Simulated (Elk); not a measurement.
Input and output of a self-consistent single point for a sheet of ZrS₂ (3 atoms in the cell) (Elk).

Computed with PBE, spin-orbit coupling in second variation, all-electron FP-LAPW, Elk's shipped species files, APW+lo basis with extra local orbitals in Elk.

```
ZrS2
1.0
    3.62137     0.00000     0.00000
   -1.81068     3.13620     0.00000
    0.00000     0.00000    16.94733
Zr S
1 2
Cartesian
  0.00000   0.00000   8.47367
  0.00000   2.09080   9.94734
  1.81068   1.04540   6.99999
```

Reference input (self-consistent single point, DFT, PBE, all-electron FP-LAPW, Elk's shipped species files, APW+lo basis with extra local orbitals): xctype = 20; rgkmax = 7.5; stype = 0; swidth = 0.00183747 Ha; ngridk = 6 6 1; gmaxvr = 14 1/bohr; nxlo = 2; lorbcnd = true; rmtscf = 0.95; lmaxi = 3; maxscl = 100. This run's input differs from it in these lines:

```diff
@@ -5,2 +5,5 @@
   20
+
+spinorb
+  .true.
 
@@ -23,2 +26,5 @@
   3
+
+nempty
+  10
```

The program printed (abridged):

```
│ Self-consistent loop started │
│ Loop number : 1 │
 total energy                :     -4402.09209815
 total moment                :  -0.2432013489E-20  0.2311564223E-19  0.3068933710E-23
│ Loop number : 2 │
 total energy                :     -4402.10740680
 total moment                :   0.3401412366E-18  0.6654617550E-18  0.3019650847E-22
RMS change in Kohn-Sham potential (target) :   0.2081543842     (  0.1000000000E-05)
Absolute change in total energy (target)   :   0.1530865666E-01 (  0.1000000000E-03)
│ Loop number : 3 │
 total energy                :     -4401.42223493
   [... lines left out ...]
 total energy                :     -4397.94382406
 total moment                :   0.4437973692E-16  0.8332863481E-16 -0.8851587040E-22
RMS change in Kohn-Sham potential (target) :   0.2513382922E-06 (  0.1000000000E-05)
Absolute change in total energy (target)   :   0.1519627476E-03 (  0.1000000000E-03)
│ Loop number : 16 │
 total energy                :     -4397.94380445
 total moment                :   0.4436380170E-16  0.8336105531E-16  0.5631338811E-23
RMS change in Kohn-Sham potential (target) :   0.3014789189E-07 (  0.1000000000E-05)
Absolute change in total energy (target)   :   0.1838276421E-04 (  0.1000000000E-03)
Convergence targets achieved

│ Loop number : 17 │

Energies :
 Fermi                       :    -0.764239184895E-01
 xc effective B-field        :    -0.473300682585E-09
 external B-field            :      0.00000000000
 total energy                :     -4397.94380340
 (external B-field energy excluded from total)

Density of states at Fermi energy :   0.4666975783E-06
 (states/Hartree/unit cell)

Estimated indirect band gap :   0.3381903518E-01
 from k-point      1 to k-point      4
Estimated direct band gap   :   0.5821152781E-01
 at k-point      1

Charges :
 core                        :    48.00000000
 valence                     :    24.00000000
 interstitial                :    5.971168296
 muffin-tins (core leakage)
  species :    1 (Zr)
   atom    1                 :    37.57394180     (  0.7165820506E-05)
   [... lines left out ...]
  species :    2 (S)
   atom    1                 :  -0.2663121003E-23  0.1935693487E-19   0.000000000
   atom    2                 :  -0.2663121003E-23  0.1935693487E-19   0.000000000
 total in muffin-tins        :   0.5173422249E-22  0.3858569538E-19 -0.1456238988E-22
 total moment                :   0.4440643996E-16  0.8336279248E-16 -0.1977943359E-22

│ Self-consistent loop stopped │
```

The run converged in 17 iterations. The count includes the last loop, which Elk runs after its targets are met. Against the reference run the gap on the mesh goes from 0.966 to 0.920 eV.

The starting cell was generated: these elements placed on a structure prototype, without a prior relaxation; it need not be a known phase or ordering of this composition. Its lattice was rescaled in the plane by a random factor within 2.5 % of one. Values depend on the basis (sphere radii, cutoffs, local orbitals), which need not be converged.

Cost on one core of a shared machine: roughly 50 s.
